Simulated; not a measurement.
# MoSe2, pressure series

The reference is MoSe₂ in the 2H-MoS2 type structure (space group P6_3/mmc, No. 194; a = 3.2771 Å, c = 12.7318 Å; layered, stacked along the Cartesian z axis).

Cell and atoms are relaxed at each pressure.

Levels (PAW): PBE-D3(BJ) (420 eV, spin-orbit coupling left out); r2SCAN+rVV10 (500 eV, without spin-orbit coupling).

The base cell above is that of PBE-D3(BJ); each level relaxes its own structures.

```tsv
case	band gap, PBE-D3(BJ)	band gap, r2SCAN+rVV10
pressure −1 GPa	0.83 eV	1.10 eV
pressure 0.9 GPa	0.68 eV	?
pressure 2.1 GPa	0.61 eV	?
pressure 4.5 GPa	0.50 eV	0.72 eV
pressure 9 GPa	0.34 eV	?
pressure 15 GPa	0.16 eV	?
pressure 22.5 GPa	zero	0.20 eV
pressure 30 GPa	zero	zero
```

### Question
What belongs in the blanks?

### Answer

- pressure 0.9 GPa, band gap, r2SCAN+rVV10: 0.91 eV
- pressure 2.1 GPa, band gap, r2SCAN+rVV10: 0.84 eV
- pressure 9 GPa, band gap, r2SCAN+rVV10: 0.56 eV
- pressure 15 GPa, band gap, r2SCAN+rVV10: 0.39 eV

The two levels differ by at most about 0.27 eV. Near ties aside, they put the cases in the same order.

A case with no gap was solved on a k-mesh chosen for an insulator, which is coarse for it. Load acts through the strain it causes; cell and atoms are relaxed under it. No phonon test of stability was made. Competing high-pressure phases were not computed. All final runs are without spin polarisation. Gaps under 0.05 eV, about the width of the smearing, are given as zero. A zero or small gap of MoSe2 under pressure 15 GPa, MoSe2 under pressure 22.5 GPa and MoSe2 under pressure 30 GPa can be the functional's error rather than a property of the material.
